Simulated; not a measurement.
**A self-consistent single point of CaCo₂Si₂ (I4/mmm, 5 atoms in the cell) with the unnamed code**

Method: LDA (PW92), PAW files made with PBE (plane waves; the unnamed code).

The input file:

Unnamed-code input:
```yaml
# Ca(CoSi)2
crystal:
  lattice:
    - [-1.93444900, 1.93444900, 4.93676900]
    - [1.93444900, -1.93444900, 4.93676900]
    - [1.93444900, 1.93444900, -4.93676900]
  atoms:
    - { symbol: Ca, position: [0.00000000, 0.00000000, 0.00000000] }
    - { symbol: Co, position: [0.25000000, 0.75000000, 0.50000000] }
    - { symbol: Co, position: [0.75000000, 0.25000000, 0.50000000] }
    - { symbol: Si, position: [0.63375000, 0.63375000, 0.00000000] }
    - { symbol: Si, position: [0.36625000, 0.36625000, 0.00000000] }
basis:
  ecutwfc: 420.0
kpoints:
  mp_grid: { grid: [8, 8, 8] }
hamiltonian:
  xc: lda
  pseudopotentials: { paw: { folder: ./paw }, kind: paw }
scf:
  occupations: { method: fermi_dirac, width: 0.1 }
output:
  forces: true
  eigenvalues: true
  stress: true
```

Output (repeated stretches shortened):

```
WARN dft: RAYON_NUM_THREADS=1 ignored (pool sized by the plan → 1); use --threads N
basis.fft_grid_basis auto: the FFT boxes are laid along the combinations [[1, 0, 1], [0, 1, 1], [0, 0, 1]] of the cell's own vectors, 3.869, 3.869 and 5.644 Å …
Pseudopotentials: kind: paw
Pseudopotential: Ca, paw, valence charge 10
Pseudopotential: Co, paw, valence charge 17
Pseudopotential: Si, paw, valence charge 4
Crystal: 5 atoms, lattice volume = 73.895 Å³
Basis set: ecut = 420 eV, 1461 PW (Γ), FFT grids on a1+a3, a2+a3, a3
Bands: 32, of which v1, the nominal top of the filled ones, is band 26 counted from 1 (25 counted from 0)
Symmetry: 16 space group operations
Space group: I4/mmm (ITA 139), of the structure as read, at distance tolerance 4.2e-5 Å
k-points: 59 of 512
PAW frozen core: Ca, regenerated for the run's functional, and the local potential with it
PAW frozen core: Co, regenerated for the run's functional, and the local potential with it
PAW frozen core: Si, regenerated for the run's functional, and the local potential with it
Initial density: superposition of atomic densities (chi_scale 0.1, normalization cell, long waves kept (reshape's long-wave potential 0.00 eV rms))
Initial wavefunctions: pseudopotential atomic-orbital guess
Eigensolver: davidson
Functional: x = slater, c = lda
SCF iter   1: F=—  HF=-13119.645966 eV  |F-HF|=—  |Δ(HF+E_count)|=         —  Δρ=6.32e-2  dr2=2.24e0  ethr=3.10e-3  ⟨swp⟩=7.5  Hψ=8954  notcnv=0
all-band conjugate gradients solve this SCF's bands
preconditioner: auto → Kerker (q_TF=auto, 2.573 Å⁻¹)
SCF iter   2: F=—  HF=-13119.221784 eV  |F-HF|=—  |Δ(HF+E_count)|=   4.24e-1  Δρ=2.24e-2  dr2=4.07e-1  ethr=3.10e-3  ⟨swp⟩=3.4  Hψ=3593  notcnv=0
SCF iter   3: F=—  HF=-13119.146186 eV  |F-HF|=—  |Δ(HF+E_count)|=   7.56e-2  Δρ=1.32e-2  dr2=1.66e-1  ethr=7.83e-4  ⟨swp⟩=3.4  Hψ=3377  notcnv=0
SCF iter   4: F=—  HF=-13119.123076 eV  |F-HF|=—  |Δ(HF+E_count)|=   2.31e-2  Δρ=6.87e-3  dr2=3.47e-2  ethr=3.19e-4  ⟨swp⟩=2.0  Hψ=2180  notcnv=0
SCF iter   5: F=—  HF=-13119.115753 eV  |F-HF|=—  |Δ(HF+E_count)|=   7.32e-3  Δρ=1.21e-3  dr2=1.42e-3  ethr=6.67e-5  ⟨swp⟩=2.6  Hψ=2975  notcnv=0
SCF iter   6: F=—  HF=-13119.115231 eV  |F-HF|=—  |Δ(HF+E_count)|=   5.22e-4  Δρ=5.86e-4  dr2=3.31e-4  ethr=2.73e-6  ⟨swp⟩=2.4  Hψ=2724  notcnv=0
SCF iter   7: F=—  HF=-13119.115182 eV  |F-HF|=—  |Δ(HF+E_count)|=   4.91e-5  Δρ=1.50e-4  dr2=2.49e-5  ethr=6.37e-7  ⟨swp⟩=2.2  Hψ=2519  notcnv=0
SCF iter   8: F=—  HF=-13119.115197 eV  |F-HF|=—  |Δ(HF+E_count)|=   1.46e-5  Δρ=4.26e-5  dr2=1.15e-6  ethr=4.78e-8  ⟨swp⟩=1.6  Hψ=2078  notcnv=0
SCF iter   9: F=—  HF=-13119.115196 eV  |F-HF|=—  |Δ(HF+E_count)|=   4.28e-7  Δρ=1.42e-5  dr2=1.28e-7  ethr=2.20e-9  ⟨swp⟩=2.0  Hψ=2582  notcnv=0
SCF iter  10: F=-13119.115196 eV  HF=-13119.115196 eV  |F-HF|=4.07e-9  |Δ(HF+E_count)|=   2.77e-8  Δρ=3.09e-6  dr2=9.10e-9  ethr=1.92e-10  ⟨swp⟩=5.3  Hψ=7278  notcnv=0
SCF 1 converged in 10 iterations: F = -13119.115196 eV  dr2 = 9.10e-9
SCF converged after 10 iterations
Free energy (F): -13119.115196 eV
Harris-Foulkes:  -13119.115196 eV  (|F-HF|=4.07e-9)
Internal energy: -13119.038668 eV  (E = F + TS)
E sigma→0 (E₀):  -13119.076932 eV
Entropy (-TS):   -0.076529 eV (-15.306 meV/atom)
Fermi energy:    11.911395 eV
--- Per-component energies (eV) ---
  E_band       = -741.467177
  E_kinetic    = 933.535017
  E_local      = -8639.962311  (includes V_loc(G=0)·N_el)
  E_nonlocal   = 1022.237854
  E_hartree    = 3819.993377
  E_xc         = -426.931446
  E_vxc        = -497.882430  (∫ρ·V_xc dr)
  E_paw        = -4815.138105  (= ΣΔE_a)
  E_vpaw       = -1199.384518  (= ΣTr[D̂ρ^β])
  E_aug_tail   = 0.000031  (compensation charges beyond the density's cutoff)
  E_ewald      = -5014.061414
  E_core_change = 1.288330  (= ΣΔE_core)
  E_smearing   = -0.076529  (= −TS)
  E_closure    = -0.000000  (closes the sum)
  Σ components = -13119.115196   (vs F -13119.115196, Δ=0.00e0)
--- Forces (eV/Å), atoms counted from 1 ---
  atom   1  Ca     0.00000000     0.00000000     0.00000000
  atom   2  Co     0.00000000     0.00000000     0.00000000
  atom   3  Co     0.00000000     0.00000000     0.00000000
  atom   4  Si     0.00000000     0.00000000     0.11235272
  atom   5  Si    -0.00000000    -0.00000000    -0.11235272
  max |Σ_I F_I| component: 1.30e-18 eV/Å
--- Stress (GPa, compression-positive) ---
       -6.142518      -0.000000      -0.000000
       -0.000000      -6.142518       0.000000
       -0.000000      -0.000000      -5.372447
  P = ⅓ Tr σ = -5.8858 GPa (-58.858 kbar)
  The stress holds the Pulay correction. Without it, at fixed plane waves, as pw.x and ABINIT print it: P = -5.9251 GPa
--- Band table (eV; the first three rows and the last of 59) ---
  k-point 0: bands = ["-82.0536", "-82.0423", "-45.8692", "-45.8692", "-45.8075", "-45.8075", "-45.6400", "-45.6268", "-27.7320", "-9.0533", "-9.0533", "-9.0192", "1.2352", "5.2294", "6.6935", "8.8319", "8.8319", "8.9973", "9.1686", "10.0970", [...]
  k-point 1: bands = ["-82.0528", "-82.0431", "-45.8703", "-45.8593", "-45.8176", "-45.8066", "-45.6390", "-45.6278", "-27.7298", "-9.0735", "-9.0684", "-9.0147", "1.5268", "5.2053", "6.9263", "8.4879", "8.8985", "9.1661", "9.2217", "9.4585", [...]
  k-point 2: bands = ["-82.0507", "-82.0451", "-45.8730", "-45.8422", "-45.8355", "-45.8045", "-45.6366", "-45.6300", "-27.7247", "-9.1155", "-9.1047", "-9.0044", "2.2960", "5.1841", "7.1625", "8.2149", "8.2492", "9.0644", "9.3778", "9.3920", [...]
  k-point 58: bands = ["-82.0536", "-82.0423", "-45.8692", "-45.8692", "-45.8075", "-45.8075", "-45.6400", "-45.6268", "-27.7316", "-9.0531", "-9.0531", "-9.0350", "2.3438", "2.9576", "7.4521", "8.8800", "8.8800", "9.0195", "9.4335", "9.8612", [...]
```

The run converged in 10 iterations.

The starting cell comes from a database of computed structures (which also holds hypothetical and non-ambient phases and stackings), without a prior relaxation at this level. Its lattice was rescaled by a random factor within 2.5 % of one. Spin polarisation is off. With a pressure of about -6 GPa the cell is away from its equilibrium volume at this level. The unnamed code's pressure includes its estimate of the finite-basis (Pulay) stress.
